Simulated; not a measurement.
We look at the energy of one form of ScAlN2 over another. The value is E(A) − E(B), in meV per atom.

A: ScAlN2 (P3m1), 8 atoms in the cell; this is a structure built by hand that this text hasn't matched to a measured one, k-point mesh 12×12×4 on the run's own vectors.
```xyz
8
Lattice="3.3223 0.0000 0.0000 -1.6612 2.8772 0.0000 0.0000 0.0000 10.4951" Properties=species:S:1:pos:R:3 pbc="T T T"
Al     0.0000     0.0000     0.0982
N      0.0000     1.9181     0.5905
Al     0.0000     1.9181     2.4984
N      0.0000     0.0000     3.0199
Sc     0.0000     0.0000     5.1780
N      0.0000     1.9181     5.8914
Sc     0.0000     1.9181     8.0286
N      0.0000     0.0000     8.6992
```

B: ScAlN2 (P3m1), 4 atoms in the cell; this is a structure built by hand that this text hasn't matched to a measured one, k-point mesh 12×12×8 on the run's own vectors.
```yaml
crystal:
  lattice:
    - [3.34041, 0.00000, 0.00000]
    - [-1.67021, 2.89288, 0.00000]
    - [0.00000, 0.00000, 5.19514]
  atoms:
    - { symbol: Al, position: [0.00000, 0.00000, 0.99879] }
    - { symbol: N, position: [0.33333, 0.66667, 0.09507] }
    - { symbol: Sc, position: [0.33333, 0.66667, 0.51154] }
    - { symbol: N, position: [0.00000, 0.00000, 0.63459] }
```

All numbers come from an electronic-structure code, plane waves with PAW, its PAW set soft_1, cutoff 420 eV, 500 eV for r2SCAN. The structures are at rest with PBE; other levels are single points on them. HSE06 runs on coarser k-point meshes, mended by the PBE difference between the two meshes. Neutral cells; Fermi-Dirac smearing of at most 0.05 eV in the solids, energies taken to zero width. The lattices are those relaxed with PBE, so at other levels the solids can be strained, which adds to the spread. A dispersion term (D3(BJ), or D4 for r2SCAN) was computed beside these levels and is taken off wherever the name lacks it. Space groups of crystals are read within 0.01 Å. Nuclei at rest; no vibrational terms. Cells are local rest points, mostly with their start's symmetry.

Problem. What is the computed value (HSE06)?

Solution. -12 meV/atom for A less B, so ScAlN2 (P3m1) (A) lies lower.

Problem. List the value at the remaining levels and say how far they part.

Solution. 
```csv
Method,value (meV/atom),less HSE06
PBE,-13,-1
r2SCAN,-12,0
```

The levels shown span only 1 meV/atom, too little to tell them apart.
